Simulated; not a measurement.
# Zr3O (R-3c): band-structure transport figures

```
Zr3O
1.0
    2.79580     1.61415     5.15032
   -2.79580     1.61415     5.15032
    0.00000    -3.22831     5.15032
Zr O
6 2
Direct
  0.59105   0.90895   0.25000
  0.40895   0.09105   0.75000
  0.25000   0.59105   0.90895
  0.75000   0.40895   0.09105
  0.90895   0.25000   0.59105
  0.09105   0.75000   0.40895
  0.00000   0.00000   0.00000
  0.50000   0.50000   0.50000
```

Computed with PBEsol, rigid bands (plane waves, PAW, scalar-relativistic). Cell: cell and atoms relaxed with PBEsol.

- density of states at the Fermi level: 3.06 states/(eV·cell), both spins
- bare Sommerfeld coefficient: 0.90 mJ/(mol of atoms·K²)
- Drude plasma energy: 1.80 (x), 1.80 (y), 2.7 (z) eV
- root-mean-square Fermi velocity: 2.8e5 m/s
- resistivity times τ: 152 (x), 152 (y), 68 (z) ×10⁻²² Ω·m·s

A metal at this level (no band gap); rigid bands, thermally averaged at 300 K, both spins. Spin-orbit coupling is left out. τ is one relaxation time for all states.

Formula and space group known from diffraction (Crystallography Open Database), not checked to be the room-temperature form: Zr3O (R-3c).
